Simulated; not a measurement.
The parent structure is AlNi in the CsCl type structure (space group Pm-3m, No. 221; a = 2.893 Å; not spin-polarised; relaxed with 0.1 eV smearing). Axes: x, y, z lie along the cube axes.

Method: PBE/PAW, no spin-orbit coupling, earlier PAW set.

One thing is altered: the symmetric strain tensor [-0.0124 0.0177 0.0065; 0.0177 -0.0083 -0.0016; 0.0065 -0.0016 -0.0111], atoms relaxed at fixed cell.

Task: Predict the new energy relative to the base.

Result: The energy goes up by 13 meV/atom.

Task: Estimate the effect on the stress.

Result: The stress (xx, yy, zz, yz, xz, xy; compression positive) amounts to (5.8, 5.5, 5.8, 0.6, -1.8, -4.7) GPa.

Whether these cells are dynamically stable was not tested. Seeded moments were not kept for the base. All final runs are without spin polarisation.
